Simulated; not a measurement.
Worked example: self-consistent single point of a (100) slab of TiO2 (cut from a parent of space group no. 136; 12 atoms in the cell) in the unnamed code.

Computed with PBE (plane waves, PAW; the unnamed code).

The change in words: vacuum of 4 angstrom (first run: 14 Å). Reference geometry:
```xyz
12
Lattice="4.5762 0.0000 0.0000 0.0000 2.9511 0.0000 0.0000 0.0000 22.6490" Properties=species:S:1:pos:R:3 pbc="T T T"
Ti     0.0000     0.0000    10.1804
Ti     2.2881     1.4756     7.8923
O      1.3958     0.0000     7.0000
O      0.8924     1.4756     9.2881
O      3.6839     1.4756    11.0728
O      3.1805     0.0000     8.7847
Ti     0.0000     0.0000    14.7567
Ti     2.2881     1.4756    12.4685
O      1.3958     0.0000    11.5762
O      0.8924     1.4756    13.8643
O      3.6839     1.4756    15.6490
O      3.1805     0.0000    13.3609
```

Reference input (self-consistent single point, DFT, PBE, plane waves, default PAW files): basis.ecutwfc = 420 eV; kpoints.mp_grid.grid = 4 7 1; hamiltonian.xc = pbe; hamiltonian.pseudopotentials = {kind: paw} (the program's default PAW files); scf.occupations.method = fermi_dirac; scf.occupations.width = 0.05 eV. This run's input differs from it in these lines:

Unnamed-code input:
```diff
@@ -4,16 +4,16 @@
     - [0.000000, 2.951120, 0.000000]
-    - [0.000000, 0.000000, 22.648999]
+    - [0.000000, 0.000000, 12.649019]
   atoms:
-    - { symbol: Ti, position_ang: [0.000000, 0.000000, 10.180408] }
-    - { symbol: Ti, position_ang: [2.288115, 1.475560, 7.892315] }
-    - { symbol: O, position_ang: [1.395750, 0.000000, 6.999990] }
-    - { symbol: O, position_ang: [0.892365, 1.475560, 9.288105] }
-    - { symbol: O, position_ang: [3.683865, 1.475560, 11.072801] }
-    - { symbol: O, position_ang: [3.180480, 0.000000, 8.784686] }
-    - { symbol: Ti, position_ang: [0.000000, 0.000000, 14.756684] }
-    - { symbol: Ti, position_ang: [2.288115, 1.475560, 12.468500] }
-    - { symbol: O, position_ang: [1.395750, 0.000000, 11.576198] }
-    - { symbol: O, position_ang: [0.892365, 1.475560, 13.864313] }
-    - { symbol: O, position_ang: [3.683865, 1.475560, 15.649009] }
-    - { symbol: O, position_ang: [3.180480, 0.000000, 13.360894] }
+    - { symbol: Ti, position_ang: [0.000000, 0.000000, 5.180418] }
+    - { symbol: Ti, position_ang: [2.288115, 1.475560, 2.892325] }
+    - { symbol: O, position_ang: [1.395750, 0.000000, 2.000000] }
+    - { symbol: O, position_ang: [0.892365, 1.475560, 4.288119] }
+    - { symbol: O, position_ang: [3.683865, 1.475560, 6.072807] }
+    - { symbol: O, position_ang: [3.180480, 0.000000, 3.784700] }
+    - { symbol: Ti, position_ang: [0.000000, 0.000000, 9.756694] }
+    - { symbol: Ti, position_ang: [2.288115, 1.475560, 7.468512] }
+    - { symbol: O, position_ang: [1.395750, 0.000000, 6.576212] }
+    - { symbol: O, position_ang: [0.892365, 1.475560, 8.864319] }
+    - { symbol: O, position_ang: [3.683865, 1.475560, 10.649019] }
+    - { symbol: O, position_ang: [3.180480, 0.000000, 8.360900] }
 basis:
```

Output (repeated stretches shortened):

```
SCF iter   1: F=—  HF=-14552.228109 eV  |F-HF|=—  |Δ(HF+E_count)|=         —  Δρ=4.10e-3  dr2=2.06e-2  ethr=1.77e-3  ⟨swp⟩=5.2  Hψ=2739  notcnv=0
all-band conjugate gradients solve this SCF's bands
preconditioner: auto → Resta (q_TF=auto, 2.478 Å⁻¹)
SCF iter   2: F=—  HF=-14552.229715 eV  |F-HF|=—  |Δ(HF+E_count)|=   1.61e-3  Δρ=2.60e-3  dr2=7.81e-3  ethr=2.15e-5  ⟨swp⟩=2.0  Hψ=1215  notcnv=0  defer=56
   [... lines left out ...]
SCF iter   7: F=—  HF=-14552.230559 eV  |F-HF|=—  |Δ(HF+E_count)|=   7.23e-6  Δρ=6.00e-5  dr2=8.29e-6  ethr=3.85e-8  ⟨swp⟩=2.0  Hψ=945  notcnv=0  defer=49
SCF iter   8: F=—  HF=-14552.230561 eV  |F-HF|=—  |Δ(HF+E_count)|=   2.59e-6  Δρ=2.96e-5  dr2=1.81e-6  ethr=8.64e-9  ⟨swp⟩=2.0  Hψ=948  notcnv=0  defer=49
SCF iter   9: F=—  HF=-14552.230563 eV  |F-HF|=—  |Δ(HF+E_count)|=   1.45e-6  Δρ=1.23e-5  dr2=3.56e-7  ethr=1.88e-9  ⟨swp⟩=2.0  Hψ=949  notcnv=0  defer=49
SCF iter  10: F=-14552.230563 eV  HF=-14552.230563 eV  |F-HF|=1.25e-8  |Δ(HF+E_count)|=   1.27e-7  Δρ=6.35e-6  dr2=7.54e-8  ethr=1.04e-10  ⟨swp⟩=10.7  Hψ=3050  notcnv=0
SCF 1 converged in 10 iterations: F = -14552.230563 eV  dr2 = 7.54e-8
Free energy (F): -14552.230563 eV
Internal energy: -14552.230563 eV  (E = F + TS)
E sigma→0 (E₀):  -14552.230563 eV
Fermi energy:    5.686584 eV
--- Forces (eV/Å), atoms counted from 1 ---
  atom   1  Ti    -0.17700403     0.00000000    -0.05555964
  atom   2  Ti    -3.68034197     0.00000000    -0.78140582
  atom   3  O      1.98219716    -0.00000000     0.61624016
  atom   4  O      0.60098697    -0.00000000    -0.48636699
  atom   5  O      0.03851669    -0.00000000    -0.03189730
  atom   6  O      1.23556856    -0.00000000     0.00833604
  atom   7  Ti    -3.68034197     0.00000000     0.78140582
  atom   8  Ti    -0.17700403     0.00000000     0.05555964
  atom   9  O      0.03851669    -0.00000000     0.03189730
   [... lines left out ...]
  atom  12  O      0.60098697    -0.00000000     0.48636699
--- Stress (GPa, compression-positive) ---
        0.828094       0.000000      -0.000000
        0.000000      -1.640173      -0.000000
       -0.000000      -0.000000       1.613761
  P = ⅓ Tr σ = 0.2672 GPa (2.672 kbar)
  The stress holds the Pulay correction. Without it, at fixed plane waves, as pw.x and ABINIT print it: P = -0.2812 GPa
```

The run converged in 10 iterations. Against the reference run the free energy drops by 1.9 meV/atom, the largest force goes from 3.778 to 3.762 eV/Å and the gap on the mesh goes from 2.315 to 2.327 eV.

The starting cell has typed, rounded lattice constants, without a prior relaxation at this level. The slab is cut from that crystal, and its faces are unrelaxed. Its lattice was rescaled by up to half a per cent. Spin polarisation is off, though cut faces can carry moments; a gap of a slab can lie between surface states. Forces in this geometry exceed 1 eV/Å.
